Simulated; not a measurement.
A 145-atom cell of B interstitial in TiB2 (P6/mmm), charge 0, off equilibrium (a step of a relaxation). Computed with PBE, PAW (plane waves to 420 eV). 4×4×4 Γ-centred k-points, no spin polarisation. The relaxation began from host sites. No random moves were made, so the site's symmetry is held. Other starts of this defect can end lower.

```
145
Lattice="12.128 0.000 0.000 -6.064 10.503 0.000 0.000 0.000 9.673" Properties=species:S:1:pos:R:3 pbc="T T T"
Ti     0.000    -0.191     0.000
B      0.000     1.750     1.663
B      1.550     0.856     1.651
Ti     0.000    -0.002     3.218
B      0.000     1.750     4.836
B      1.517     0.875     4.836
Ti     0.000    -0.002     6.454
B      0.000     1.750     8.010
B      1.550     0.856     8.022
Ti    -1.681     2.721     0.000
B     -1.526     4.388     1.619
B      0.000     3.541     1.651
Ti    -1.518     2.627     3.218
B     -1.516     4.378     4.836
B      0.000     3.502     4.836
Ti    -1.518     2.627     6.454
B     -1.526     4.388     8.053
B      0.000     3.541     8.022
Ti    -3.046     5.266     0.000
B     -3.033     7.002     1.617
B     -1.518     6.133     1.616
Ti    -3.032     5.254     3.230
B     -3.032     7.002     4.836
B     -1.518     6.128     4.836
Ti    -3.032     5.254     6.442
B     -3.033     7.002     8.055
B     -1.518     6.133     8.056
Ti    -4.542     7.858     0.000
B     -4.543     9.614     1.619
B     -3.027     8.748     1.616
Ti    -4.546     7.876     3.230
B     -4.546     9.627     4.836
B     -3.031     8.750     4.836
Ti    -4.546     7.876     6.442
B     -4.543     9.614     8.053
B     -3.027     8.748     8.056
Ti     3.044    -0.007     0.000
B      3.047     1.753     1.619
B      4.555     0.874     1.616
Ti     3.041    -0.005     3.228
B      3.034     1.750     4.836
B      4.550     0.876     4.836
Ti     3.041    -0.005     6.444
B      3.047     1.753     8.053
B      4.555     0.874     8.056
Ti     1.681     2.721     0.000
B      1.526     4.388     1.619
B      3.052     3.513     1.641
Ti     1.518     2.627     3.218
B      1.516     4.378     4.836
B      3.034     3.502     4.836
Ti     1.518     2.627     6.454
B      1.526     4.388     8.053
B      3.052     3.513     8.032
Ti     0.000     5.265     0.000
B      0.000     7.004     1.615
B      1.518     6.133     1.616
Ti     0.000     5.262     3.228
B      0.000     7.003     4.836
B      1.518     6.128     4.836
Ti     0.000     5.262     6.444
B      0.000     7.004     8.058
B      1.518     6.133     8.056
Ti    -1.516     7.877     0.000
B     -1.514     9.627     1.615
B      0.000     8.753     1.611
Ti    -1.516     7.877     3.225
B     -1.515     9.627     4.836
B      0.000     8.753     4.836
Ti    -1.516     7.877     6.447
B     -1.514     9.627     8.058
B      0.000     8.753     8.062
Ti     6.064     0.000     0.000
B      6.064     1.751     1.617
B      7.573     0.874     1.616
Ti     6.064     0.000     3.225
B      6.064     1.750     4.836
B      7.578     0.876     4.836
Ti     6.064     0.000     6.447
B      6.064     1.751     8.055
B      7.573     0.874     8.056
Ti     4.567     2.631     0.000
B      4.555     4.380     1.617
B      6.064     3.502     1.619
Ti     4.550     2.624     3.230
B      4.549     4.377     4.836
B      6.064     3.503     4.836
Ti     4.550     2.624     6.442
B      4.555     4.380     8.056
B      6.064     3.502     8.054
Ti     3.046     5.266     0.000
B      3.033     7.002     1.617
B      4.549     6.126     1.619
Ti     3.032     5.254     3.230
B      3.032     7.002     4.836
B      4.549     6.126     4.836
Ti     3.032     5.254     6.442
B      3.033     7.002     8.055
B      4.549     6.126     8.054
Ti     1.516     7.877     0.000
B      1.514     9.627     1.615
B      3.027     8.748     1.616
Ti     1.516     7.877     3.225
B      1.515     9.627     4.836
B      3.031     8.750     4.836
Ti     1.516     7.877     6.447
B      1.514     9.627     8.058
B      3.027     8.748     8.056
Ti     9.084    -0.007     0.000
B      9.081     1.753     1.619
B     10.578     0.856     1.651
Ti     9.087    -0.005     3.228
B      9.094     1.750     4.836
B     10.611     0.875     4.836
Ti     9.087    -0.005     6.444
B      9.081     1.753     8.053
B     10.578     0.856     8.022
Ti     7.561     2.631     0.000
B      7.573     4.380     1.617
B      9.076     3.513     1.641
Ti     7.578     2.624     3.230
B      7.579     4.377     4.836
B      9.094     3.502     4.836
Ti     7.578     2.624     6.442
B      7.573     4.380     8.056
B      9.076     3.513     8.032
Ti     6.064     5.252     0.000
B      6.064     6.994     1.617
B      7.579     6.126     1.619
Ti     6.064     5.252     3.232
B      6.064     7.001     4.836
B      7.579     6.126     4.836
Ti     6.064     5.252     6.441
B      6.064     6.994     8.056
B      7.579     6.126     8.054
Ti     4.542     7.858     0.000
B      4.543     9.614     1.619
B      6.064     8.729     1.641
Ti     4.546     7.876     3.230
B      4.546     9.627     4.836
B      6.064     8.750     4.836
Ti     4.546     7.876     6.442
B      4.543     9.614     8.053
B      6.064     8.729     8.032
B      0.000     1.750     0.000
```

Question: Which atoms (counted from 1) feel the largest forces, and how much energy is released by the end of this relaxation?

Answer: 
```csv
atom,Fx,Fy,Fz,size (eV/Å)
Ti10,-0.16,0.09,0.00,0.18
Ti46,0.16,0.09,0.00,0.18
Ti1,0.00,-0.18,0.00,0.18
```
Relaxation lowers the energy by 0.008 eV.
